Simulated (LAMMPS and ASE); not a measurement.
Interatomic potentials scored against PBE on 6 thermal frames of In (bct), 64 atoms, from CHGNet MD at 400 K and 0 GPa (started from the crystal; by its diffusion the run was liquid, though real indium is still solid at this temperature).

Reference: DFT, PBE, plane waves, the unnamed code's default PAW set, run with the unnamed code at one k-point, whose own sampling error enters the misses (most for metals); rms force 0.47 eV/Å, static pressure 0.7 GPa, which carries the basis error of a finite cutoff. Potentials ran in LAMMPS and ASE. The frames were drawn by MD with CHGNet 0.3.0, so they lie where that potential goes, which can favour it. The MPtrj networks were trained on PBE and PBE+U, and their training set holds relaxations of crystals, many of these compositions among them. Potentials trained on another functional, or fitted to measurement, also carry the gap between that and the reference.

- CHGNet 0.3.0: CHGNet 0.3.0, trained on MPtrj (PBE and PBE+U)
- SNAP InP_JCPA2020.snap: classical MD, LAMMPS pair style snap, file InP_JCPA2020.snap (outside the ground it was made for)
- fitted Lennard-Jones: Lennard-Jones 12-6 pair potential, with sigma and epsilon fitted to these very forces
- CHGNet r2SCAN: CHGNet transfer-learned on r2SCAN data
- SevenNet-l3i5: SevenNet-l3i5, trained on MPtrj
- SevenNet-0: SevenNet-0, trained on MPtrj

| potential | force RMSE (eV/Å) | RMSE over rms force | force correlation | relative energy RMSE (meV/atom) | static pressure miss (GPa) |
|---|---|---|---|---|---|
| SevenNet-l3i5 | 0.082 | 0.18 | 0.98 | 2.5 | -0.7 |
| SevenNet-0 | 0.087 | 0.19 | 0.98 | 2.5 | -0.4 |
| fitted Lennard-Jones | 0.15 | 0.33 | 0.94 | 2.2 | +0.7 |
| CHGNet 0.3.0 | 0.32 | 0.68 | 0.88 | 5.9 | -0.8 |
| CHGNet r2SCAN | 0.50 | 1.08 | -0.35 | 9.7 | -1.8 |
| SNAP InP_JCPA2020.snap | 1.8 | 3.93 | 0.74 | 94 | +0.1 |
